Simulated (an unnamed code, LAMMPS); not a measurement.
Σ53 (001) twist, annealed from start 1, in Al (fcc)

Cell 20.80 × 20.80 × 32.07 Å, Al780, 780 atoms. Prepared with Mendelev's EAM (Al_mm.eam.fs) (LAMMPS): 40 ps at 600 K, cooling over 40 ps and minimisation with the cell free along the normal, at the potential's lattice parameter; then scaled to the PBE one. 

Computed with PBE, support functions at accuracy medium on the grid of 420 eV (PAW; the unnamed code).

Basis: localised support functions (accuracy medium) on a full density matrix. k-points: zone centre alone; occupations: Fermi-Dirac, 0.10 eV; spin polarisation not allowed. No spin-orbit coupling.

```
Quantity                                                                                                                                 Value
----------------------------------------  ----------------------------------------------------------------------------------------------------
coordination (neighbours within 3.404 Å)  0.1 % 6-fold, 0.6 % 7-fold, 2.4 % 8-fold, 4.1 % 9-fold, 3.6 % 10-fold, 8.8 % 11-fold, 80.3 % 12-fold
Al-Al bonds, mean ± spread                                                                                                     2.857 ± 0.031 Å
pressure                                                                                                                             -0.36 GPa
cost of the final run                                                                  very roughly 90 core-minutes, 21 SCF iterations, 15 GiB
```
